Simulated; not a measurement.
Checking a run of the program on a (001) slab of Ru (cut from a parent of space group no. 194; 4 atoms in the cell). The aim is a self-consistent single point with DFT, PBE, plane waves, PAW files.

Cell that was meant: a = 2.6442 Å, b = 2.6442 Å, c = 22.4022 Å, α = 90.00°, β = 90.00°, γ = 120.00°.

Part of the input:

```yaml
# Ru
crystal:
  lattice:
    - [4.99680600, 0.00000000, 0.00000000]
    - [-2.49840300, 4.32736100, 0.00000000]
    - [0.00000000, 0.00000000, 42.33402300]
  atoms:
    - { symbol: Ru, position: [0.33333300, 0.66666700, 0.45237100] }
    - { symbol: Ru, position: [0.66666700, 0.33333300, 0.35710800] }
```

Log, with long lists cut:

```
   [... lines left out ...]
Bands: 39, of which v1, the nominal top of the filled ones, is band 32 counted from 1 (31 counted from 0)
Symmetry: 6 space group operations
k-points: 16 of 121 (time reversal used)
Initial density: superposition of atomic densities (neutral atoms: chi_scale 0, normalization atom)
Initial wavefunctions: pseudopotential atomic-orbital guess
Eigensolver: davidson
Functional: x = pbe(κ = 0.804, μ = 0.2195149727645171), c = pbe(β = 0.06672455060314922)
SCF iter   1: F=—  HF=-23483.367564 eV  |F-HF|=—  |Δ(HF+E_count)|=         —  Δρ=1.19e-2  dr2=2.18e0  ethr=3.10e-3  p=0.000 e·Å  D=9.83e-15 V/Å  ΔV_dip=-0.00 eV  dr2_dipole=5.25e-7  V_vac-E_F(+/−)=5.14/5.14 eV  ⟨swp⟩=5.6  Hψ=2040  notcnv=0
all-band conjugate gradients solve this SCF's bands
efield: sawtooth ramp at fractional position 0.9500 (placed from the atoms, in the widest stretch of the axis that holds none …
   [... lines left out ...]
SCF iter  19: F=-23483.122644 eV  HF=-23483.122644 eV  |F-HF|=1.07e-7  |Δ(HF+E_count)|=   1.09e-7  S|Δr|=    0.00e0  Δρ=1.76e-6  dr2=5.24e-8  ethr=1.56e-10  p=0.000 e·Å  D=1.31e-7 V/Å  ΔV_dip=-0.00 eV  dr2_dipole=9.19e-9  V_vac-E_F(+/−)=4.22/4.22 eV [...]
SCF 1, on 39 bands, converged in 19 iterations: F = -23483.122644 eV; the run's SCF on all bands comes behind
The result of the SCF on 39 bands, without a stress, told ahead of the SCF on all bands, whose result is the run's:
Stability not checked (fill_not_monotonic)
Free energy (F): -23483.122644 eV
Internal energy: -23483.020920 eV  (E = F + TS)
E sigma→0 (E₀):  -23483.097213 eV
Entropy (-TS):   -0.101725 eV (-25.431 meV/atom)
Fermi energy:    -2.632852 eV
Dipole field:    D = -0.000060 V/Å  (p = -0.000304 e·Å, saw-weighted, corrected)
Work function:   Φ+ = 4.2235 eV   Φ− = 4.2210 eV
Levels:          The Fermi level and band energies are counted from a zero that moves with the ramp; work functions are not
--- Forces (eV/Å), atoms counted from 1 ---
   [... lines left out ...]
Crystal: 4 atoms, lattice volume = 915.388 Å³
preconditioner: auto → LDOS
Free energy (F): -23483.122645 eV
Fermi energy:    -2.632821 eV
   [... lines left out ...]
Levels:          The Fermi level and band energies are counted from a zero that moves with the ramp; work functions are not
--- Forces (eV/Å), atoms counted from 1 ---
  atom   1  Ru    -0.00000000    -0.00000000    -0.04509310
  atom   2  Ru     0.00000000    -0.00000000     0.49857107
  atom   3  Ru    -0.00000000     0.00000000    -0.49857039
  atom   4  Ru     0.00000000     0.00000000     0.04509454
```

**Question.** Is this run sound? If not, what is wrong?

**Answer.** The run is not sound. The fault is this: lattice typed in bohr, read as angstrom. 1 bohr is 0.529 Å, so a mix-up scales every length by 1.89 or 0.529 and the volume by 6.75 or 0.148. To fix it, give the lengths in the unit that the key or card expects. The run converged in 25 iterations without an error; against the sound input the largest force goes from 0.568 to 0.499 eV/Å.

The sound input it was made from differs as follows (other fixes are possible):
```diff
-    - [4.99680600, 0.00000000, 0.00000000]
-    - [-2.49840300, 4.32736100, 0.00000000]
-    - [0.00000000, 0.00000000, 42.33402300]
+    - [2.64419600, 0.00000000, 0.00000000]
+    - [-1.32209800, 2.28994100, 0.00000000]
+    - [0.00000000, 0.00000000, 22.40220000]
```

With that input, the run converged in 8 iterations: Fermi level (on the code's own zero) 6.44 eV; largest force (vector length) 0.568 eV/Å (DFT, PBE, plane waves, PAW files).

On the sound input: the starting cell comes from a database of computed structures (which also holds hypothetical and non-ambient phases and stackings), without a prior relaxation at this level. The slab is cut from that crystal, and its faces are unrelaxed. Its lattice was rescaled in the plane by a random factor within 2.5 % of one. Spin polarisation is off.
